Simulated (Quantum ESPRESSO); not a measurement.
A user runs Quantum ESPRESSO on the (110) slab of AlNi3 (cut from a parent of space group no. 221; 12 atoms in the cell) and asks whether the run is sound. The aim is a self-consistent single point with DFT, PBE, plane waves, PSlibrary PAW (PBE) pseudopotentials.

Input:

```fortran
&control
  calculation = 'scf'
  prefix = 'AlNi3'
  outdir = './out'
  pseudo_dir = './'
  tprnfor = .true.
  tstress = .true.
/
&system
  ibrav = 8
  celldm(1) = 6.5910245720
  celldm(2) = 1.414213462851
  celldm(3) = 5.799582547264
  nat = 12
  ntyp = 2
  ecutwfc = 50
  ecutrho = 300
  occupations = 'smearing'
  smearing = 'gaussian'
  degauss = 0.0036749
  nspin = 2
  starting_magnetization(2) = 0.200
/
&electrons
  conv_thr = 1.0d-3
  mixing_beta = 0.2
/
ATOMIC_SPECIES
Al    26.9815  Al.pbe-n-kjpaw_psl.1.0.0.UPF
Ni    58.6934  Ni.pbe-n-kjpaw_psl.1.0.0.UPF
ATOMIC_POSITIONS alat
Al    0.0000000000    0.8838834143    2.3640838337
Al    0.0000000000    0.1767766829    3.0783430215
Al    0.0000000000    0.8838834143    3.7925964097
Ni    0.5000000000    0.5303300486    2.0069861376
Ni    0.5000000000    1.2374367800    2.0069861376
Ni    0.0000000000    0.1767766829    2.3640838337
Ni    0.5000000000    1.2374367800    2.7212105278
Ni    0.5000000000    0.5303300486    2.7212105278
Ni    0.0000000000    0.8838834143    3.0783430215
Ni    0.5000000000    0.5303300486    3.4354697156
Ni    0.5000000000    1.2374367800    3.4354697156
Ni    0.0000000000    0.1767766829    3.7925964097
K_POINTS automatic
5 4 1  0 0 0
```

Log, with long lists cut:

```
     file Al.pbe-n-kjpaw_psl.1.0.0.UPF: wavefunction(s)  3S 3P renormalized
     file Ni.pbe-n-kjpaw_psl.1.0.0.UPF: wavefunction(s)  4S 3D renormalized
     G-vector sticks info
     --------------------
     sticks:   dense  smooth     PW     G-vecs:    dense   smooth      PW
   [... lines left out ...]

     number of k points=     9  Gaussian smearing, width (Ry)=  0.0037
                       cart. coord. in units 2pi/alat
        k(    1) = (   0.0000000   0.0000000   0.0000000), wk =   0.0500000
        k(    2) = (   0.0000000   0.1767767   0.0000000), wk =   0.1000000
        k(    3) = (   0.0000000  -0.3535534   0.0000000), wk =   0.0500000
        k(    4) = (   0.2000000   0.0000000   0.0000000), wk =   0.1000000
        k(    5) = (   0.2000000   0.1767767   0.0000000), wk =   0.2000000
        k(    6) = (   0.2000000  -0.3535534   0.0000000), wk =   0.1000000
        k(    7) = (   0.4000000   0.0000000   0.0000000), wk =   0.1000000
        k(    8) = (   0.4000000   0.1767767   0.0000000), wk =   0.2000000
        k(    9) = (   0.4000000  -0.3535534   0.0000000), wk =   0.1000000

     Dense  grid:   206177 G-vectors     FFT dimensions: (  40,  60, 216)

     Smooth grid:   112181 G-vectors     FFT dimensions: (  30,  48, 180)

     Initial potential from superposition of free atoms

     starting charge      98.9911, renormalised to      99.0000

     negative rho (up, down):  3.057E-04 2.013E-04
     Self-consistent Calculation

     iteration #  1     ecut=    50.00 Ry     beta= 0.20

     negative rho (up, down):  2.672E-04 1.845E-04

     total energy              =   -1788.19940797 Ry
     estimated scf accuracy    <       5.82596301 Ry

     total magnetization       =     4.68 Bohr mag/cell
     absolute magnetization    =     4.97 Bohr mag/cell

     iteration #  2     ecut=    50.00 Ry     beta= 0.20

     negative rho (up, down):  2.487E-04 1.727E-04

     total energy              =   -1787.33959966 Ry
     estimated scf accuracy    <      64.11636978 Ry

   [... lines left out ...]
     atom   3 (R=0.292)  charge=  1.1245  magn= -0.0223
     atom   4 (R=0.292)  charge=  8.6057  magn=  0.3898
     atom   5 (R=0.292)  charge=  8.6057  magn=  0.3898
     atom   6 (R=0.292)  charge=  8.7137  magn=  0.3451
     atom   7 (R=0.292)  charge=  8.7649  magn=  0.2968
     atom   8 (R=0.292)  charge=  8.7649  magn=  0.2968
     atom   9 (R=0.292)  charge=  8.7656  magn=  0.2402
     atom  10 (R=0.292)  charge=  8.7447  magn=  0.2000
     atom  11 (R=0.292)  charge=  8.7447  magn=  0.2000
     atom  12 (R=0.292)  charge=  8.6267  magn=  0.2731
     End of self-consistent calculation

     the Fermi energy is     2.3078 ev

!    total energy              =   -1789.85085917 Ry
     estimated scf accuracy    <       0.00018902 Ry
     smearing contrib. (-TS)   =      -0.00091096 Ry
     internal energy E=F+TS    =   -1789.84994821 Ry

     total magnetization       =     2.37 Bohr mag/cell
     absolute magnetization    =     3.13 Bohr mag/cell

     convergence has been achieved in  17 iterations

     negative rho (up, down):  3.013E-04 2.849E-04

     Forces acting on atoms (cartesian axes, Ry/au):

     atom    1 type  1   force =     0.00000000    0.00000000   -0.02026746
     atom    2 type  1   force =     0.00000000    0.00000000    0.00660546
   [... lines left out ...]
     Total force =     0.047722     Total SCF correction =     0.022894
   [... lines left out ...]

     negative rho (up, down):  3.013E-04 2.849E-04
          total   stress  (Ry/bohr**3)                   (kbar)     P=       12.22
   0.00005256   0.00000000   0.00000000            7.73        0.00        0.00
   0.00000000   0.00012704   0.00000000            0.00       18.69        0.00
   0.00000000   0.00000000   0.00006954            0.00        0.00       10.23

   JOB DONE.
```

Task: Is this run sound? If not, what is wrong?

Result: The run is not sound. The fault is a convergence threshold that is too loose. A loop that stops early leaves an energy error of second order in the density error, but errors of first order in forces and stress. To fix it, tighten the threshold. The run converged in 17 iterations without an error; against the sound input the free energy stays essentially unchanged (within 1 meV/atom), the largest force goes from 0.677 to 0.590 eV/Å and the size of the net moment hardly changes (0.19 to 0.20 μB/atom). The full log also holds: “SCF correction compared to forces is large: reduce conv_thr to get better values”.

The sound input it was made from differs as follows (other fixes are possible):
```diff
-  conv_thr = 1.0d-3
+  conv_thr = 1.0d-10
```

With that input, the run converged in 46 iterations: free energy E − TS -24352.1644 eV; Fermi level (on the code's own zero) 2.30 eV; pressure averaged over the cell with its vacuum 1.00 GPa; largest force (vector length) 0.677 eV/Å; size of the cell's spin moment 2.32 μB (DFT, PBE, plane waves, PSlibrary PAW (PBE) pseudopotentials).

On the sound input: the starting cell comes from a database of computed structures (which also holds hypothetical and non-ambient phases and stackings), without a prior relaxation at this level. The slab is cut from that crystal, and its faces are unrelaxed. Its lattice was rescaled in the plane by a random factor within 2.5 % of one. The moments shrank to a small part of their start, a low-spin state that need not be the lowest. The two faces of this cut differ, and no dipole correction was used. Without a gap this mesh is coarse (it stands for a supercell whose shortest in-plane vector is 17 Å).
